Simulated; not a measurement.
A run: Nb with a change (Ta on a Nb site (arrangement A)); r2SCAN (plane waves to 500 eV, PAW, scalar-relativistic without spin-orbit coupling).

Input:

Input:
```yaml
crystal:
  lattice:
    - [-3.3026938646, 3.3026938646, 3.3026938646]
    - [3.3026938646, -3.3026938646, 3.3026938646]
    - [4.9540407969, 4.9540407969, -1.6513469323]
  atoms:
    - { symbol: Ta, position: [0.002700925, 0.0003471931, 0.0002621081] }
    - { symbol: Nb, position: [-0.0057716236, 0.4990265476, 0.003122733] }
    - { symbol: Nb, position: [0.5023303743, -0.0030767207, 0.0015593291] }
    - { symbol: Nb, position: [0.49331061, 0.5011434371, -0.0002438591] }
    - { symbol: Nb, position: [0.3356461139, 0.3270238811, 0.3366713449] }
    - { symbol: Nb, position: [0.1739553373, 0.1774106369, 0.6690197268] }
    - { symbol: Nb, position: [0.3307836534, 0.832137019, 0.3306653288] }
    - { symbol: Nb, position: [0.1694194229, 0.6672158599, 0.6646377178] }
    - { symbol: Nb, position: [0.8338170548, 0.3352465676, 0.334412419] }
    - { symbol: Nb, position: [0.6652812204, 0.1688005622, 0.6654451227] }
    - { symbol: Nb, position: [0.8320634591, 0.832038801, 0.3405042754] }
    - { symbol: Nb, position: [0.6679898087, 0.6679256637, 0.6653851557] }
basis: { ecutwfc: 500, ecutrho_ratio: 4, xc_grid: 4, fft_grid_basis: typed }
kpoints: { mp_grid: { grid: [7, 7, 5] } }
hamiltonian:
  xc: r2scan
  dispersion: none
  pseudopotentials: { kind: paw }
scf: { occupations: { method: fermi_dirac, width: 0.05 }, convergence: { dr2_threshold: 0.0000000012 } }
relax: { f_tol: 0.02, max_steps: 45 }
output: { forces: true, stress: true }
checkpoint: { write: state.ck, write_every: 1000 }
```

Output (explanatory and most iteration lines left out):

```
Relaxation: its limit of steps is 45 (relax.max_steps)
Pseudopotential: Ta, paw, valence charge 13
Pseudopotential: Nb, paw, valence charge 13
Crystal: 12 atoms, lattice volume = 216.150 Å³
Basis set: ecut = 500 eV, 5487 PW (Γ), exchange–correlation on 180×180×216 points (64 copies of the dense FFT grid, shifted against one another)
Bands: 94, of which v1, the nominal top of the filled ones, is band 78 counted from 1 (77 counted from 0)
Symmetry: 1 space group operations
Space group: P1 (ITA 1), of the structure as read, at distance tolerance 6.0e-5 Å
k-points: 123 of 245 (time reversal used)
Functional: x = r2scan, c = r2scan; τ floored in thin density (d = 2e-4 eV/Å³)
SCF iter   1: F=—  HF=-60144.254278 eV  |F-HF|=—  |Δ(HF+E_count)|=         —  Δρ=1.07e-2  dr2=2.71e-1  dr2_τ=1.29e-1  ethr=1.77e-3  ⟨swp⟩=5.5  Hψ=45474  notcnv=0  defer=203
SCF iter   2: F=—  HF=-60144.242599 eV  |F-HF|=—  |Δ(HF+E_count)|=   1.17e-2  Δρ=5.50e-3  dr2=5.37e-2  dr2_τ=6.64e-3  ethr=1.74e-4  ⟨swp⟩=2.1  Hψ=18549  notcnv=0  defer=464
SCF 1 converged in 11 iterations: F = -60144.237455 eV  dr2 = 8.10e-11
relax step   1: F+E_penalty+E_count = -60144.23745508 eV  Δ(F+E_penalty+E_count) = +0.000e0 eV  max|allowed force component| = 4.517e-1 eV/Å  Δτ_max = 0.0000 Å  (11 SCF iters, accepted)
Crystal: 12 atoms, lattice volume = 216.150 Å³
SCF iter   1: F=—  HF=-60140.573347 eV  |F-HF|=—  |Δ(HF+E_count)|=         —  Δρ=1.67e-2  dr2=9.98e-1  dr2_τ=1.42e1  ethr=6.39e-4  ⟨swp⟩=1.0  Hψ=45759  notcnv=0  defer=480
SCF iter   2: F=—  HF=-60143.888376 eV  |F-HF|=—  |Δ(HF+E_count)|=    3.32e0  Δρ=1.09e-2  dr2=2.38e-1  dr2_τ=3.40e-2  ethr=6.39e-4  ⟨swp⟩=2.9  Hψ=22291  notcnv=0  defer=480
SCF 2 converged in 12 iterations: F = -60143.940570 eV  dr2 = 1.10e-9
relax step   2: F+E_penalty+E_count = -60143.94057002 eV  Δ(F+E_penalty+E_count) = +2.969e-1 eV  max|allowed force component| = 8.676e-1 eV/Å  Δτ_max = 0.1881 Å  (12 SCF iters, rejected (line search))
Crystal: 12 atoms, lattice volume = 216.150 Å³
SCF iter   1: F=—  HF=-60141.617123 eV  |F-HF|=—  |Δ(HF+E_count)|=         —  Δρ=1.19e-2  dr2=3.76e-1  dr2_τ=8.10e0  ethr=2.41e-4  ⟨swp⟩=1.3  Hψ=39869  notcnv=0  defer=460
SCF iter   2: F=—  HF=-60144.268409 eV  |F-HF|=—  |Δ(HF+E_count)|=    2.65e0  Δρ=8.53e-3  dr2=1.52e-1  dr2_τ=1.57e-2  ethr=2.41e-4  ⟨swp⟩=3.0  Hψ=22858  notcnv=0  defer=460
SCF 3 converged in 12 iterations: F = -60144.302344 eV  dr2 = 4.53e-10
relax step   3: F+E_penalty+E_count = -60144.30234431 eV  Δ(F+E_penalty+E_count) = -6.489e-2 eV  max|allowed force component| = 2.682e-2 eV/Å  Δτ_max = 0.0491 Å  (12 SCF iters, accepted)
Crystal: 12 atoms, lattice volume = 216.150 Å³
SCF iter   1: F=—  HF=-60144.298524 eV  |F-HF|=—  |Δ(HF+E_count)|=         —  Δρ=4.41e-4  dr2=1.33e-3  dr2_τ=7.14e-3  ethr=2.09e-6  ⟨swp⟩=2.7  Hψ=26624  notcnv=0  defer=463
SCF iter   2: F=—  HF=-60144.302649 eV  |F-HF|=—  |Δ(HF+E_count)|=   4.13e-3  Δρ=2.63e-4  dr2=1.21e-4  dr2_τ=3.07e-5  ethr=8.51e-7  ⟨swp⟩=2.0  Hψ=22226  notcnv=0  defer=463
SCF 4 converged in 9 iterations: F = -60144.302651 eV  dr2 = 2.56e-11
relax step   4: F+E_penalty+E_count = -60144.30265128 eV  Δ(F+E_penalty+E_count) = -3.070e-4 eV  max|allowed force component| = 8.058e-3 eV/Å  Δτ_max = 0.0044 Å  (9 SCF iters, accepted)
Crystal: 12 atoms, lattice volume = 216.150 Å³
SCF iter   1: F=—  HF=-60144.302651 eV  |F-HF|=—  |Δ(HF+E_count)|=         —  Δρ=1.21e-7  dr2=2.55e-11  dr2_τ=3.01e-12  ethr=1.00e-12  ⟨swp⟩=2.1  Hψ=42482  notcnv=0  defer=370
SCF iter   2: F=-60144.302651 eV  HF=-60144.302651 eV  |F-HF|=0.00e0  |Δ(HF+E_count)|=  1.46e-11  Δρ=8.03e-8  dr2=1.08e-11  dr2_τ=5.20e-13  ethr=1.00e-12  ⟨swp⟩=2.8  Hψ=22611  notcnv=0
SCF 5 converged in 2 iterations: F = -60144.302651 eV  dr2 = 1.08e-11
SCF converged after 2 iterations
Free energy (F): -60144.302651 eV
[...]
E sigma→0 (E₀):  -60144.231379 eV
Entropy (-TS):   -0.142545 eV (-11.879 meV/atom)
Fermi energy:    17.795290 eV
--- Forces (eV/Å), atoms counted from 1 ---
  atom   1  Ta    -0.00093968    -0.00514091     0.00102323
  atom   2  Nb     0.00096792     0.00010096    -0.00248690
  atom   3  Nb    -0.00061655    -0.00131961     0.00181776
  atom   4  Nb     0.00074816     0.00308341    -0.00073093
  atom   5  Nb     0.00320222     0.00033417     0.00120512
  atom   6  Nb     0.00433827     0.00618757     0.00172988
  atom   7  Nb    -0.00032829     0.00172913     0.00063751
  atom   8  Nb    -0.00114427     0.00379116    -0.00041790
  atom   9  Nb    -0.00087700    -0.00154715    -0.00042494
  atom  10  Nb    -0.00053499     0.00036867     0.00030115
  atom  11  Nb    -0.00468593    -0.00805966    -0.00080102
  atom  12  Nb    -0.00014115     0.00046108    -0.00185506
--- Stress (GPa, compression-positive) ---
        0.346613      -0.053478      -0.128574
       -0.053478       0.346617      -0.128461
       -0.128574      -0.128461       0.425871
  P = ⅓ Tr σ = 0.3730 GPa (3.730 kbar)
--- Relaxed structure (4 steps of the walk, 3 accepted, 0 SCFs on fresh bases) ---
  atoms:
    - { symbol: Ta, position: [0.0001750906304178235, 0.00040629320188010666, 0.00104477761202609] }
    - { symbol: Nb, position: [0.00016281164855119767, 0.5004451701348209, 0.0009360451635843647] }
    - { symbol: Nb, position: [0.5001230322926284, 0.0004160553519270971, 0.0009786105968619119] }
    - { symbol: Nb, position: [0.5001187266181488, 0.5004352695126222, 0.0008881285665830797] }
    - { symbol: Nb, position: [0.3352569708615371, 0.3354998499236019, 0.33520790554193236] }
    - { symbol: Nb, position: [0.16841460476820763, 0.16878613641519546, 0.6676745101940225] }
    - { symbol: Nb, position: [0.3314386895356371, 0.8350912608189653, 0.3331931454936267] }
    - { symbol: Nb, position: [0.16540989129631717, 0.6691517916665739, 0.6686418153393329] }
    - { symbol: Nb, position: [0.8348194761959598, 0.3317711688585971, 0.33325757836600084] }
    - { symbol: Nb, position: [0.6687588597060712, 0.16579934341132066, 0.6686931702793011] }
    - { symbol: Nb, position: [0.831833588086843, 0.8320810278993532, 0.33428795181483817] }
    - { symbol: Nb, position: [0.6650146145596818, 0.6653560813051428, 0.6666377632318906] }
```

In so small a cell the defect repeats every few ångströms: this is an ordered compound, not a dilute defect. All final runs are without spin polarisation. The cell was made from Nb in the bcc (W type) structure (space group Im-3m, No. 229) by this change: Ta on a Nb site. The defect cell is not spin-polarised.
